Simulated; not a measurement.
## Several settings converged on NaI (Fm-3m, 2 atoms in the cell)

```yaml
crystal:
  lattice:
    - [0.00000, 3.24471, 3.24471]
    - [3.24471, 0.00000, 3.24471]
    - [3.24471, 3.24471, 0.00000]
  atoms:
    - { symbol: Na, position: [0.00000, 0.00000, 0.00000] }
    - { symbol: I, position: [0.50000, 0.50000, 0.50000] }
```

Base method: LDA (PW92), default PAW files made with PBE (plane waves).

Base settings: basis.ecutwfc = 420 eV; kpoints.mp_grid.grid = 7 7 7; hamiltonian.xc = lda; hamiltonian.pseudopotentials = {kind: paw} (the program's default PAW files); scf.occupations.method = fermi_dirac; scf.occupations.width = 0.01 eV.

Core times come from one kind of shared machine, to one figure; runs under 30 s give none. Their scatter is as large as the cutoff's effect on cost, so they don't show which cutoff is cheaper.

**Zone-centre phonons against the cutoff**

In this ladder: scf.occupations.method = fixed; scf.occupations.width = default; phonons.method = dfpt; phonons.dielectric = true; phonons.rigid_motions = translations.

The mesh stays at the base's, so the ladder's end is converged at best in this setting alone.

Frequencies are those of the unrelaxed cell, without the LO-TO term of polar crystals.

Only quantities that move along the ladder and can be compared are tabulated.

ε∞ and Born charges come from denser meshes that the program picks itself.

```tsv
basis.ecutwfc	highest zone-centre frequency (cm⁻¹)	largest Born charge (mean of the diagonal) (e)	core time / last (rough)
210 eV	74.4	1.199	0.7
250 eV	90.4	1.208	0.8
295 eV	94.6	1.209	0.9
355 eV	95.2	1.209	0.5
420 eV	95.1	1.209	0.6
505 eV	95.1	1.209	0.7
630 eV	95.1	1.209	1
```

Coarsest basis.ecutwfc that holds the highest zone-centre frequency within 10 cm⁻¹ of the last step, with all finer ones: 250 eV; the step before is off by 21 cm⁻¹.

Coarsest basis.ecutwfc that holds the largest Born charge (mean of the diagonal) within 0.005 e of the last step, with all finer ones: 250 eV; the step before is off by 0.010 e.

**The force threshold of a relaxation**

On NaI (I4mm, 2 atoms in the cell): one atom moved by 0.15 angstrom.

In this ladder: relax = atoms.

The mesh stays at the base's, so the ladder's end is converged at best in this setting alone.

Only quantities that move along the ladder and can be compared are tabulated.

| relax.f_tol | free energy less the last step's (meV/atom) | largest force left (eV/Å) | relaxation steps |
|---|---|---|---|
| 0.2 eV/Å | 3.85 | 0.1080 | 2 |
| 0.1 eV/Å | 2.20 | 0.0791 | 2 |
| 0.05 eV/Å | 0.01 | 0.0058 | 3 |
| 0.03 eV/Å | 0.02 | 0.0073 | 3 |
| 0.02 eV/Å | 0.02 | 0.0071 | 3 |
| 0.01 eV/Å | 0.02 | 0.0069 | 4 |
| 0.005 eV/Å | 0.00 | 0.0005 | 4 |
| 0.002 eV/Å | 0.00 | 0.0004 | 4 |
| 0.001 eV/Å | 0.00 | 0.0004 | 5 |

Coarsest relax.f_tol that holds the largest force left within 0.01 eV/Å of the last step, with all finer ones: 0.05 eV/Å; the step before is off by 0.079 eV/Å.

Coarsest relax.f_tol that holds the free energy within 0.1 meV/atom of the last step, with all finer ones: 0.05 eV/Å; the step before is off by 2.2 meV/atom.

On the base run: the starting cell has typed, rounded lattice constants, without a prior relaxation at this level. Its lattice was rescaled by up to half a per cent.

Keys are those of the program.
